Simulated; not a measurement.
A periodic model of amorphous Si₁₈O₂₆C₁₂H₂₄: The frame is taken from the quench, at a set temperature of 300 K (mean kinetic temperature of the stretch 339 K), run with the CHGNet potential and a short-range wall. O atoms were pushed apart under 1.9 Å during the dynamics, to hinder bonds among them. The volume is set by the preparation, not predicted. It is a model cell: composition and starting density were chosen by hand, and all elements were melted together. Levels lie close to the Fermi energy in this frame, and no moments were tried. The stretch lasted under a few ps.

```xyz
80
Lattice="10.6456 0.0000 0.0000 0.0000 10.6456 0.0000 0.0000 0.0000 10.6456" Properties=species:S:1:pos:R:3 pbc="T T T"
Si     8.3375     7.9524    10.5994
Si     3.7000    10.2644     9.0977
Si     9.1065     4.0557     9.4076
Si     9.0830    10.3097     6.2217
Si     1.4301     9.6793     6.8513
Si     4.6542     2.2554     8.3020
Si     5.8339     8.2464     5.3066
Si     2.9138     9.6524     4.9664
Si     4.9724     5.9707     2.0506
Si     9.6542     2.8018     6.5193
Si     6.5348     8.7217     2.4572
Si     4.3228     4.0029    10.6418
Si     9.6927     6.9057     8.8675
Si     6.3024     6.1079     7.4512
Si     6.4116     0.0653     7.7598
Si     4.9749     1.4397     5.5932
Si     2.0332     5.9833     4.7690
Si     7.8296     2.5139     4.7164
O      4.5542     3.7199     9.0438
O      6.2303     1.7072     8.3117
O      6.8100     8.6654     4.1103
O      4.0122     5.0761     3.1364
O      3.0832     5.4207     5.8207
O      3.8857     1.0176     3.1533
O      9.7278     0.1105     0.0310
O      6.0750     4.7556     6.5590
O      6.5842     7.5014     6.5974
O     10.6419    10.6220     6.9573
O      8.2311     2.7982     3.1630
O      5.2924     7.5720     2.2557
O      9.8522     3.1045     0.0118
O      4.2294     2.3702     6.7419
O      0.9569     9.9145     2.7566
O      8.8833     1.4375     5.6632
O      5.5292    10.6245     6.2897
O      2.3881     9.7692     8.1790
O      8.4911     3.7365     5.6397
O      6.3260     2.2937     5.0165
O      7.9610    10.3360     7.4910
O      3.5723     1.2881     9.0395
O      5.2820     9.9081     8.6506
O      1.7583     1.4883     1.1171
O      9.2083     3.0778     8.0023
O      7.8982     8.1719     1.7002
C      9.4002     2.7818     2.3659
C      9.3326     3.5444     1.1017
C     10.5759     2.0225     2.7337
C      1.9633     5.7852     2.0214
C      9.1957     9.7276    10.5072
C      0.9566     1.8044     1.8964
C      3.8462     0.6564     4.3301
C      1.6805     9.7710     3.6577
C      0.1500     6.1979     5.1883
C      2.6676     5.1458     3.1420
C      2.6096     6.2813     0.8840
C      3.9610     5.8321     0.5366
H     10.1612     5.1873     9.0465
H      0.4709     7.3461     8.7984
H      2.9149     4.9972     6.6327
H      3.3295     3.1153     0.4920
H      4.3327     6.6314    10.3964
H      2.2590     4.1250     3.4027
H      8.3294     4.1547     1.0463
H     10.5821     5.8302     6.2088
H      2.0798     6.8969     0.1695
H      3.5704     9.5150    10.4320
H      5.6338     3.5865     0.5975
H     10.4048     1.2279     3.4517
H     10.1254     5.5850     4.5097
H      0.9557     6.2030     2.2244
H      7.1260     8.1788     9.7294
H      2.6386     7.3658     4.5708
H     10.4306     7.2158     5.1373
H      6.2189     5.2098     1.8922
H      1.0785     8.1572     6.9606
H      5.1241     6.5515     8.2562
H      0.4510     2.8563     6.2019
H      6.9511     4.3363     6.3212
H      6.3042    10.1825     2.2030
H      9.2099     6.9792     7.4558
```

All values below come from PBE, scalar-relativistic without spin-orbit coupling (plane waves to 420 eV, PAW). Sampling: the zone centre alone; Fermi-Dirac width 0.02 eV; no spin polarisation. One k-point is coarse where levels lie close to the Fermi energy, as here: forces can move by some tenths of an eV/Å on a denser mesh.

Question: What static pressure (without the ions' kinetic part) does the frame have on this sampling and cutoff?

Answer: -0.38 GPa

Question: Which atoms bear the largest forces, and how large is the r.m.s. force component?

Answer: C46 (8.14 eV/Å along [-0.53, -0.12, 0.84]), C54 (3.87 eV/Å along [-0.93, -0.26, 0.28]), C45 (3.87 eV/Å along [0.03, 0.57, -0.82]), O31 (3.57 eV/Å along [0.56, -0.04, -0.82]), O22 (3.37 eV/Å along [0.95, 0.26, -0.17]), C55 (3.32 eV/Å along [-0.53, -0.56, 0.64]), C56 (3.19 eV/Å along [0.38, 0.29, -0.88]), Si18 (3.16 eV/Å along [0.95, 0.31, 0.06]). The r.m.s. component is 1.10 eV/Å.
